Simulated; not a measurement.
Step 1 of the relaxation of H interstitial started on N in zinc-blende GaN, charge +1: positions (Å) and forces (eV/Å). These are PBE, PAW (plane waves to 420 eV) values and carry that method's errors. 2×2×2 shifted k-points, no spin polarisation. The relaxation began from host sites, with small random moves. Other starts of this defect can end lower.

```
65
Lattice="9.0971 0.0000 0.0000 0.0000 0.0000 -9.0971 0.0000 9.0971 0.0000" Properties=species:S:1:pos:R:3:forces:R:3 pbc="T T T"
Ga    -0.0451    -0.0272    -0.0287    0.2403   -0.1470   -0.0862
Ga    -0.0321     2.3173    -2.3011   -1.2100   -1.5542   -2.0916
Ga     2.2603     2.2250     0.0313    3.4912   -0.9854    0.6176
Ga     2.2522     0.0059    -2.3298    0.4302   -0.5963    0.9345
N      1.1737     3.3655    -1.1498    1.3374    1.2685   -1.3477
N      1.1351     1.1686    -3.3604   -0.3662    0.2068   -0.7718
N      3.4293     1.0802    -1.1434   -0.6774    1.0120   -0.1284
N      3.4175     3.4078    -3.4058   -0.2594   -0.3764    0.0707
Ga     0.0070     4.4892    -0.0057   -0.8660    4.0788    0.8025
Ga     0.0037     6.8183    -2.2811    0.0611   -0.0075    0.1453
Ga     2.2678     6.8225    -0.0062    0.2568    0.2050   -0.0449
Ga     2.3189     4.5086    -2.2780    0.6270    1.9362   -0.9407
N      1.1353     7.9516    -1.1344   -0.0915    0.3223   -0.3610
N      1.1460     5.6841    -3.4111    0.0919   -0.6357    0.3067
N      3.4194     5.6865    -1.1412   -0.3328   -0.4406   -0.0091
N      3.4140     7.9525    -3.4157   -0.0764    0.1069   -0.1151
Ga    -0.0067     0.0038    -4.5439    0.0835    0.0063    0.0468
Ga     0.0460     2.3016    -6.7956   -0.7846   -0.7919   -0.3060
Ga     2.2756     2.2654    -4.5491    0.1562   -0.0869    0.0451
Ga     2.2719     0.0057    -6.8293    0.2574   -0.4306    0.0757
N      1.1334     3.4175    -5.6803    0.1367   -0.2939    0.2366
N      1.1358     1.1043    -8.0102   -0.6185    0.6840    0.4954
N      3.4142     1.1286    -5.6860   -0.2112    0.3153   -0.0741
N      3.4285     3.4683    -7.9683   -0.7040   -1.2789   -0.0440
Ga     0.0050     4.5489    -4.5561   -0.0603    0.5301    0.1143
Ga    -0.0065     6.8243    -6.8168    0.1866   -0.0860   -0.3949
Ga     2.2678     6.8185    -4.5529    0.3480   -0.0016   -0.1030
Ga     2.2438     4.4971    -6.8179    0.5752    1.3546   -0.2547
N      1.1351     7.9681    -5.6890   -0.0850    0.0782    0.0518
N      1.1376     5.6863    -8.0200   -0.1935   -0.6784    0.7546
N      3.4058     5.6828    -5.6921   -0.1031   -0.2793    0.0229
N      3.4118     7.9583    -7.9512   -0.0263    0.0174   -0.1491
Ga     4.5431    -0.0009    -0.0071    0.2976   -0.3009    0.3010
Ga     4.5523     2.2669    -2.2708    0.1510   -0.2171    0.3104
Ga     6.8725     2.2974     0.0245   -1.4296   -0.2990   -0.2693
Ga     6.8213     0.0006    -2.2654   -0.3084   -0.0998   -0.3318
N      5.6932     3.4070    -1.1392   -0.0335    0.0169    0.1267
N      5.6799     1.1431    -3.4081    0.1591   -0.0505   -0.0918
N      7.9112     1.1716    -1.1430    1.2126    0.1136   -0.0070
N      7.9752     3.4690    -3.4042   -0.2835   -0.5920   -0.1391
Ga     4.5570     4.5475     0.0031    0.2645    0.2706   -0.2750
Ga     4.5575     6.8216    -2.2750   -0.1771    0.1912   -0.0520
Ga     6.8230     6.8151     0.0046    0.2271   -0.1900   -0.2061
Ga     6.7716     4.5681    -2.2986    0.7076   -0.0497    0.6772
N      5.6930     7.9549    -1.1382    0.0658   -0.0450    0.0444
N      5.6824     5.6839    -3.4033   -0.1462    0.2384   -0.4333
N      8.0143     5.6603    -1.1378   -0.6354   -0.1805   -0.1181
N      7.9623     7.9686    -3.4101   -0.0078   -0.0584    0.0687
Ga     4.5566    -0.0031    -4.5510   -0.0434   -0.1357    0.0884
Ga     4.5558     2.2737    -6.8282   -0.0118   -0.0015   -0.0676
Ga     6.8188     2.2663    -4.5496    0.0150    0.2038    0.1438
Ga     6.8317    -0.0015    -6.8218   -0.2414   -0.0034   -0.0156
N      5.6807     3.4183    -5.6827    0.2524   -0.1616   -0.0714
N      5.6935     1.1396    -7.9637    0.1283    0.1732    0.0247
N      7.9584     1.1406    -5.6775    0.3430    0.2917   -0.2415
N      7.9851     3.4391    -8.0069    0.3706   -0.7582    0.9081
Ga     4.5482     4.5418    -4.5426   -0.0718    0.4622   -0.3043
Ga     4.5573     6.8234    -6.8248   -0.2273   -0.1082    0.0494
Ga     6.8217     6.8306    -4.5530    0.0162   -0.0964    0.0892
Ga     6.8296     4.5426    -6.8236   -0.2363    0.4237    0.0213
N      5.6866     7.9538    -5.6792    0.1151    0.1347   -0.1223
N      5.6902     5.6878    -7.9675    0.1187   -0.1777    0.1405
N      7.9657     5.6850    -5.6927   -0.0190   -0.1199    0.0524
N      7.9516     7.9583    -7.9626    0.0522    0.0385    0.0785
H      0.5841     2.8612    -0.5768   -2.2380   -2.3646    2.1233
```

The cell's energy here lies 1.69 eV above the relaxed end, reached after 5 steps.
